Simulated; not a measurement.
```yaml
crystal:
  lattice:
    - [4.02922, 0.00000, 0.00000]
    - [0.00000, 4.02922, 0.00000]
    - [0.00000, 0.00000, 36.18214]
  atoms:
    - { symbol: Mg, position: [0.00000, 0.00000, 0.00291] }
    - { symbol: S, position: [0.50000, 0.00000, 0.04246] }
    - { symbol: Mg, position: [0.50000, 0.50000, 0.08187] }
    - { symbol: S, position: [0.00000, 0.50000, 0.12121] }
    - { symbol: Mg, position: [0.00000, 0.00000, 0.16057] }
    - { symbol: S, position: [0.50000, 0.00000, 0.19993] }
    - { symbol: Mg, position: [0.50000, 0.50000, 0.23929] }
    - { symbol: S, position: [0.00000, 0.50000, 0.27866] }
    - { symbol: Mg, position: [0.00000, 0.00000, 0.31802] }
    - { symbol: S, position: [0.50000, 0.00000, 0.35738] }
    - { symbol: Mg, position: [0.50000, 0.50000, 0.39672] }
    - { symbol: S, position: [0.00000, 0.50000, 0.43613] }
    - { symbol: Mg, position: [0.00000, 0.00000, 0.47568] }
    - { symbol: Se, position: [0.50000, 0.00000, 0.51949] }
    - { symbol: Mg, position: [0.50000, 0.50000, 0.56339] }
    - { symbol: Se, position: [0.00000, 0.50000, 0.60736] }
    - { symbol: Mg, position: [0.00000, 0.00000, 0.65133] }
    - { symbol: Se, position: [0.50000, 0.00000, 0.69531] }
    - { symbol: Mg, position: [0.50000, 0.50000, 0.73929] }
    - { symbol: Se, position: [0.00000, 0.50000, 0.78328] }
    - { symbol: Mg, position: [0.00000, 0.00000, 0.82726] }
    - { symbol: Se, position: [0.50000, 0.00000, 0.87123] }
    - { symbol: Mg, position: [0.50000, 0.50000, 0.91520] }
    - { symbol: Se, position: [0.00000, 0.50000, 0.95910] }
```

Values marked by level come from PBE (plane waves to 420 eV, PAW); HSE06 (plane waves to 420 eV, PAW). Geometries and values that name no level are of the first. Spin–orbit coupling is left out; PBE gaps are too small against experiment. Its k-point mesh 6×6×1, Fermi–Dirac width 0.01 eV. HSE06 ran on meshes of its own (5×5×4, 5×5×3); its edges and gaps are taken over the mesh and over extra points off it, mostly where PBE has its edges.

Problem. This cell holds two materials in layers. Name them, and give its PBE gap and the valence band offset between them.

Solution. A (001) superlattice of 6 double layers of MgS and 6 of MgSe (both in the zinc blende type), in-plane lattice that of MgS; the cell holds Mg12S6Se6 (MgS and MgSe held in this type, which need not be the stable form). Offsets are the edge of MgSe less that of MgS.
The strain of bulk MgSe held on this lattice, in plane and along the normal is -4.95 %, then +6.15 % and the PBE gap of the superlattice over the mesh and listed points off it comes out as 2.62 eV. The valence offset, MgSe less MgS (PBE) is +0.70 eV and the valence offset, MgSe less MgS (HSE06 edges on the PBE line-up) is +0.78 eV.
